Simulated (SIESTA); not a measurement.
Troubleshooting SIESTA: a failed run on LaZnFeSbO6 (F-43m, 10 atoms in the cell). The aim is a self-consistent single point with DFT, GGA PBEsol+U, numerical atomic orbitals DZP, PseudoDojo PBEsol standard norm-conserving potentials (rewritten from UPF to PSML).

Cell that was meant: a = 5.6299 Å, b = 5.6299 Å, c = 5.6299 Å, α = 60.00°, β = 60.00°, γ = 60.00°.

Part of the input:

```

XC.functional                GGA
XC.authors                   PBEsol
PAO.BasisSize                SZ
PAO.EnergyShift              0.005 Ry
MeshCutoff                   350 Ry
%block kgrid.MonkhorstPack
```

The program printed (abridged):

```
        iscf     Eharris(eV)        E_KS(eV)     FreeEng(eV)     dDmax    Ef(eV) dHmax(eV)
   scf:    1   -14982.510972   -15131.988568   -15132.217182  0.972009 -2.065390 39.504102
     spin moment: {S} , |S| = {        0.0        0.0    4.47440 }     4.47440
   scf:    2   -15194.332758   -15168.537425   -15168.609281  0.429079 -2.100544 13.869768
     spin moment: {S} , |S| = {        0.0        0.0    4.62953 }     4.62953
   scf:    3   -15187.369864   -15180.928826   -15181.085143  0.217743 -2.282542 11.093574
   [... lines left out ...]
hubbard_term: maximum change in local occup.    0.002824
hubbard_term: recalculating Hamiltonian
   scf:  149   -15186.575809   -15186.576371   -15186.668656  0.003057 -2.151765  0.009407
     spin moment: {S} , |S| = {        0.0        0.0    4.46769 }     4.46769
hubbard_term: recalculating local occupations  136
hubbard_term: maximum change in local occup.    0.002521
hubbard_term: recalculating Hamiltonian
   scf:  150   -15186.575227   -15186.575740   -15186.668480  0.002726 -2.152054  0.009045
     spin moment: {S} , |S| = {        0.0        0.0    4.46676 }     4.46676
SCF_NOT_CONV: SCF did not converge in maximum number of steps (required).
SCF_NOT_CONV: SCF did not converge in maximum number of steps (required).
Geom step, scf iteration, dDmax, dHmax:    0   150      0.002726     0.000665
Geom step, scf iteration, dDmax, dHmax:    0   150      0.002726     0.000665

ABNORMAL_TERMINATION
ABNORMAL_TERMINATION
Stopping Program from Node:    0
Stopping Program from Node:    0
```

What caused this, and what should be changed?

The run ended unconverged after 150 iterations: the energy was nearly steady, but the density matrix and the Hubbard occupations still kept changing. The input also departs from the aim by its minimal basis (SZ), which has little freedom to describe bonding. A minimal basis doesn't in general stop an SCF from converging, but here the intended double-zeta basis with polarisation converged with all other settings equal.

An input that runs soundly differs in these lines (not the only fix; some lines may just follow from the change or write a value another way):
```diff
-PAO.BasisSize                SZ
+PAO.BasisSize                DZP
```

With that input, the run converged in 96 iterations: free energy E − TS -15203.5701 eV; Fermi level (on the code's own zero) -3.83 eV; pressure -1.86 GPa; largest force (vector length) 0.581 eV/Å; size of the cell's spin moment 4.75 μB (DFT, GGA PBEsol+U, numerical atomic orbitals DZP, PseudoDojo PBEsol standard norm-conserving potentials (rewritten from UPF to PSML)).

On the sound input: the starting cell comes from a database of computed structures (which also holds hypothetical and non-ambient phases and stackings), without a prior relaxation at this level. With one magnetic atom in the cell only a parallel order is possible. The cell's spin moment isn't a whole number, so the state reached is metallic, with partly filled levels. Charge counting gives Fe²⁺, which in a gapped high-spin state would carry 4 μB. With a U several self-consistent states can exist, and this one, from a single start, may not be the lowest. Values carry the incompleteness of an atom-centred basis. For such a metallic state this mesh is coarse (it stands for a supercell whose shortest vector is 17 Å).
